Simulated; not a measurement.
The complex Nb on the Hf site + O interstitial in monoclinic HfO2 (the Hf site; void 2.45 Å away) and its isolated parts, with the Fermi level 2.00 eV above the valence-band maximum, each in its stable bound charge state.

Level of theory: PBE, PAW (plane waves to 420 eV). Set-up: 96-site cell; 2×2×2 shifted k-points; host gap 4.04 eV; charged states image-corrected; no spin–orbit coupling; finite-size errors of tenths of an eV; flagged in the runs: for some of the defects a host whose relaxation on this sampling wasn't shown to rest, a strain field that reaches the edge of the cell.

```json
[
 {"defect": "Nb on the Hf site", "charge": "+1", "E_f, elements as references (eV)": "2.45"},
 {"defect": "O interstitial", "charge": "−2", "E_f, elements as references (eV)": "0.50"}
]
```

Q: Is the complex bound, by how much, and in which charge state?

A: The complex has charge −1 and E_f = 2.41 eV: 2.45 + 0.50 − (2.41) = 0.54 eV, bound.
